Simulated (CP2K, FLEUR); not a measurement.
A FLEUR input for a self-consistent single point of HgS (P3_221, 6 atoms in the cell) (DFT, PBE, all-electron FLAPW (FLEUR), scalar-relativistic valence):

Input of the input generator:

```
HgS FLAPW
&input film=f /
4.3420957450 0.0000000592 0.0000000000
-2.1710479237 3.7603651912 0.0000000000
0.0000000000 0.0000000000 9.5506780000
1.8897261246
1.0 1.0 1.0

6
80 0.2415500000 0.0000000000 0.6666666667
80 0.0000000000 0.2415500000 0.3333333333
80 0.7584500000 0.7584500000 0.0000000000
16 0.5434900000 0.0000000000 0.1666666667
16 0.0000000000 0.5434900000 0.8333333333
16 0.4565100000 0.4565100000 0.5000000000

&comp jspins=1 /
&kpt div1=5 div2=5 div3=2 gamma=t /
&end /
```

```xml
<?xml version="1.0" encoding="UTF-8" standalone="no"?>
<fleurInput fleurInputVersion="0.39">
   <comment>
      HgS FLAPW                                                                                           
   </comment>
   <calculationSetup>
      <cutoffs Kmax="4.0" Gmax="12.0" GmaxXC="12.0" numbands="0"/>
      <scfLoop itmax="100" minDistance="0.00001" maxIterBroyd="15" imix="Anderson" alpha="0.05" precondParam="0.0" spinf="2.0"/>
      <coreElectrons ctail="T" frcor="F" kcrel="0" coretail_lmax="0"/>
      <xcFunctional name="pbe" relativisticCorrections="F"/>
      <magnetism jspins="1"/>
      <soc l_soc="F" theta="0.0" phi="0.0" spav="F"/>
      <expertModes spex="0" secvar="F"/>
      <geometryOptimization l_f="T" forcealpha="1.0" forcemix="BFGS" epsdisp="0.00001" epsforce="0.00001"/>
      <ldaU l_linMix="F" mixParam="0.05" spinf="1.0"/>
   </calculationSetup>
   <cell>
      <bzIntegration valenceElectrons="72.0" mode="hist" fermiSmearingEnergy="0.0001">
         <kPointListSelection listName="default-1"/>
         <!-- k-points included here -->
         <xi:include xmlns:xi="http://www.w3.org/2001/XInclude" href="kpts.xml"> </xi:include>
      </bzIntegration>
      <!-- symmetry operations included here -->
      <xi:include xmlns:xi="http://www.w3.org/2001/XInclude" href="sym.xml"> </xi:include>
      <bulkLattice scale="1.0">
         <bravaisMatrix>
            <row-1>    8.2053717648409989     0.0000001118717866     0.0000000000000000</row-1>
            <row-2>   -4.1026859791744776     7.1060603398471134     0.0000000000000000</row-2>
            <row-3>    0.0000000000000000     0.0000000000000000    18.0481657242424767</row-3>
         </bravaisMatrix>
      </bulkLattice>
   </cell>
   <atomSpecies>
      <species name="Mercury (Hg)" element="Hg" atomicNumber="80">
         <mtSphere radius="2.55" gridPoints="879" logIncrement="0.015"/>
         <atomicCutoffs lmax="10" lnonsphr="8"/>
         <electronConfig flipSpins="F">
            <coreConfig>(1s1/2) (2s1/2) (2p1/2) (2p3/2) (3s1/2) (3p1/2) (3p3/2) (4s1/2) (3d3/2) (3d5/2) (4p1/2) (4p3/2) (5s1/2) (4d3/2) (4d5/2) (4f5/2) (4f7/2)</coreConfig>
            <valenceConfig>(5p1/2) (5p3/2) (6s1/2) (5d3/2) (5d5/2)</valenceConfig>
         </electronConfig>
         <energyParameters s="6" p="6" d="5" f="5"/>
         <lo type="SCLO" l="1" n="5" eDeriv="0"/>
         <lo type="HELO" l="2" n="6" eDeriv="0"/>
      </species>
      <species name="Sulfur (S)" element="S" atomicNumber="16">
         <mtSphere radius="1.67" gridPoints="575" logIncrement="0.02"/>
         <atomicCutoffs lmax="6" lnonsphr="4"/>
         <electronConfig flipSpins="F">
            <coreConfig>(1s1/2) (2s1/2) (2p1/2) (2p3/2)</coreConfig>
            <valenceConfig>(3s1/2) (3p1/2) (3p3/2)</valenceConfig>
            <stateOccupation state="(3p1/2)" spinUp="0.6666666666667" spinDown="0.6666666666667"/>
            <stateOccupation state="(3p3/2)" spinUp="1.3333333333333" spinDown="1.3333333333333"/>
         </electronConfig>
         <energyParameters s="3" p="3" d="3" f="4"/>
      </species>
   </atomSpecies>
   <atomGroups>
      <atomGroup species="Mercury (Hg)">
         <relPos label="                   1">.2415500000 .0000000000 -1.000/3.000</relPos>
         <relPos label="                   2">.0000000000 .2415500000 1.000/3.000</relPos>
         <relPos label="                   3">-.2415500000 -.2415500000 .0000000000</relPos>
         <force calculate="T" relaxXYZ="TTT"/>
      </atomGroup>
      <atomGroup species="Sulfur (S)">
         <relPos label="                   4">-.4565100000 .0000000000 1.000/6.000</relPos>
         <relPos label="                   5">.0000000000 -.4565100000 -1.000/6.000</relPos>
         <relPos label="                   6">.4565100000 .4565100000 1.000/2.000</relPos>
         <force calculate="T" relaxXYZ="TTT"/>
      </atomGroup>
   </atomGroups>
   <output dos="F" band="F" slice="F">
      <checks vchk="F" cdinf="F"/>
      <bandDOS minEnergy="-.5*Htr" maxEnergy="0.5*Htr" sigma="0.015" storeEVData="T"/>
      <vacuumDOS vacdos="F" integ="F" star="F" nstars="0" locx1="0.0" locy1="0.0" locx2="0.0" locy2="0.0" nstm="0" tworkf="0.0"/>
      <unfoldingBand unfoldBand="F" supercellX="1" supercellY="1" supercellZ="1"/>
      <plotting iplot="0" polar="F">
         <plot TwoD="T" vec1="  1.0  0.0  0.0" vec2="  0.0  1.0  0.0" vec3="  0.0  0.0  1.0" zero="  0.0  0.0  0.0" file="plot"/>
      </plotting>
      <chargeDensitySlicing numkpt="0" minEigenval="0.0" maxEigenval="0.0" nnne="0" pallst="F"/>
      <specialOutput eonly="F"/>
      <magneticCircularDichroism mcd="F" energyLo="-10.0" energyUp="0.0"/>
   </output>
  <!-- We include the file relax.xml here to enable relaxations (see documentation) -->
  <xi:include xmlns:xi="http://www.w3.org/2001/XInclude" href="relax.xml"> <xi:fallback/> </xi:include>
</fleurInput>
```

Translate this input to CP2K.

This is the input that was run; spellings and numerical settings could be chosen otherwise.

```
&GLOBAL
  PROJECT hgs
  RUN_TYPE ENERGY_FORCE
  PRINT_LEVEL MEDIUM
&END GLOBAL
&FORCE_EVAL
  METHOD Quickstep
  STRESS_TENSOR ANALYTICAL
  &DFT
    BASIS_SET_FILE_NAME BASIS_MOLOPT
    POTENTIAL_FILE_NAME GTH_POTENTIALS
    &QS
      METHOD GPW
      EPS_DEFAULT 1E-10
    &END QS
    &MGRID
      CUTOFF 500
      REL_CUTOFF 60
      NGRIDS 5
    &END MGRID
    &SCF
      SCF_GUESS ATOMIC
      EPS_SCF 1E-6
      MAX_SCF 100
      ADDED_MOS 10
      &DIAGONALIZATION
        ALGORITHM STANDARD
      &END DIAGONALIZATION
      &MIXING
        METHOD BROYDEN_MIXING
        ALPHA 0.4
        NBUFFER 10
        BETA 1.5
      &END MIXING
    &END SCF
    &KPOINTS
      SCHEME MONKHORST-PACK 5 5 2
      GAMMA_CENTERED T
    &END KPOINTS
    &XC
      &XC_FUNCTIONAL PBE
      &END XC_FUNCTIONAL
    &END XC
    &PRINT
      &MO
        EIGENVALUES T
        OCCUPATION_NUMBERS T
        NDIGITS 8
        FILENAME mo
        &EACH
          QS_SCF 0
        &END EACH
        ADD_LAST NUMERIC
      &END MO
      &MULLIKEN ON
      &END MULLIKEN
    &END PRINT
  &END DFT
  &SUBSYS
    &CELL
      A 4.34209600 0.00000000 0.00000000
      B -2.17104800 3.76036500 0.00000000
      C 0.00000000 0.00000000 9.55067800
      PERIODIC XYZ
    &END CELL
    &COORD
      SCALED
      Hg       0.24155000     0.00000000     0.66666700
      Hg       0.00000000     0.24155000     0.33333300
      Hg       0.75845000     0.75845000     0.00000000
      S        0.54349000     0.00000000     0.16666700
      S        0.00000000     0.54349000     0.83333300
      S        0.45651000     0.45651000     0.50000000
    &END COORD
    &KIND Hg
      BASIS_SET DZVP-MOLOPT-SR-GTH-q12
      POTENTIAL GTH-PBE-q12
    &END KIND
    &KIND S
      BASIS_SET DZVP-MOLOPT-SR-GTH-q6
      POTENTIAL GTH-PBE-q6
    &END KIND
  &END SUBSYS
  &PRINT
    &FORCES ON
    &END FORCES
    &STRESS_TENSOR ON
    &END STRESS_TENSOR
  &END PRINT
&END FORCE_EVAL
```

Basis settings and potentials, where a program has them, do not carry over. This input uses DFT PBE, GPW, DZVP-MOLOPT-SR-GTH basis, GTH-PBE potentials (GTH_POTENTIALS).

The starting cell comes from a database of computed structures (which also holds hypothetical and non-ambient phases and stackings), without a prior relaxation at this level. For this run, on top of that: lattice scaled by 0.98.
